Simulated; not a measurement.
## Band offsets of partners grown on AlP (110), zinc blende or diamond type

Each partner is strained to AlP; offsets are the partner's edge less that of AlP.

Plane-wave PAW runs of the program at 420 eV without spin–orbit coupling: superlattices relaxed at PBE give the line-up of the potential, and HSE06 the edges of the strained bulks, on coarser meshes and at the points of PBE's edges. Conduction edges are the lowest valleys, and lattices are PBE's, which mostly lie over measured ones. Materials are held in the type named, stable or not, and perovskites are cubic and untilted by symmetry.

The rows are some of the partners computed. Left out are junctions whose potential tilts, (001) pairs without a common atom, and valence offsets over 3.5 eV, where the line-up is doubtful.

Partners: BeSe, BeTe, GaAs, GaP, ZnS, ZnSe.

**Question.** Order them by their valence edge, lowest first.

**Answer.** ZnS (-0.73 eV), BeSe (-0.22 eV), ZnSe (+0.06 eV), GaP (+0.53 eV), BeTe (+0.75 eV), GaAs (+1.22 eV)
